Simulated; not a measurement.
The starting structures come from a database of crystals and need not be the phases stable at ambient conditions.

 Where the default PAW files enter, the runs use the earlier of the program's two default sets.

Crystal: AlH3 (Fd-3m, not sure to be the ambient phase, 16 atoms a cell, 11.3 Å³ an atom); planes in its conventional cell.

Method: r2SCAN (plane waves, PAW).

The gap is the functional's own, uncorrected, and κ follows it; spin-orbit coupling is left out. Mid-gap values are interpolated between the computed energies.

| plane | area of the cell (Å²) | mid-gap κ (1/Å) | largest κ in the gap (1/Å) |
|---|---|---|---|
| (001) | 40.3 | 0.33 | 0.35 |
| (110) | 57.0 | 0.35 | [?] |
| (111) | 34.9 | [?] | [?] |

Task: The slowest decay depends on the direction. Supply the withheld values.

Result: 
- (110), largest κ in the gap (1/Å): 0.36
- (111), mid-gap κ (1/Å): 0.31
- (111), largest κ in the gap (1/Å): 0.32
